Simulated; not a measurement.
The reference is InAs in the zinc blende structure (space group F-43m, No. 216).

```yaml
crystal:
  lattice:
    - [0.00000, 3.09316, 3.09316]
    - [3.09316, 0.00000, 3.09316]
    - [3.09316, 3.09316, 0.00000]
  atoms:
    - { symbol: As, position: [0.75000, 0.75000, 0.75000] }
    - { symbol: In, position: [0.00000, 0.00000, 0.00000] }
```

The other end (x = 1) is InSb in the zinc blende structure (space group F-43m, No. 216): 36.52 Å³/atom, gap zero.

The values are results of DFT with PBE, PAW potentials and a 420 eV plane-wave cutoff, no spin-orbit coupling, not measurements.

Sb replaces a fraction x of As; each row is one arrangement (x, atoms in the cell, starting space group or random), fully relaxed.

One change was made to it. Results:

The mixing energy amounts to +0.01 eV/atom (to 0.01 eV only: unlike meshes or grids); the volume per atom rises by 1.63 Å³ to 31.22 Å³; the mean first-shell distances is As–In 2.694 Å (end compound 2.679 Å), Sb–In 2.832 Å (end compound 2.873 Å).

Question: Which change produced these results?
A. x(Sb) = 0.5, 8 atoms, P-4m2
B. x(Sb) = 0.25, 8 atoms, Pmm2
C. x(Sb) = 0.333, 6 atoms, Imm2

Answer: B, x(Sb) = 0.25, 8 atoms, Pmm2. For comparison, the mean first-shell distances in the other runs: x(Sb) = 0.5, 8 atoms, P-4m2 gives As–In 2.714 Å (end compound 2.679 Å), Sb–In 2.841 Å (end compound 2.873 Å); x(Sb) = 0.333, 6 atoms, Imm2 gives As–In 2.694 Å (end compound 2.679 Å), Sb–In 2.847 Å (end compound 2.873 Å).

These are small ordered cells, not random alloys; other orderings at the same x differ. Spin-orbit coupling, missing from the scalar runs, can matter with Sb. Whether these cells are dynamically stable was not tested. All final runs are without spin polarisation. The zero or small gap of In4SbAs3, InAs, InSb and In2SbAs can change with the level of theory.
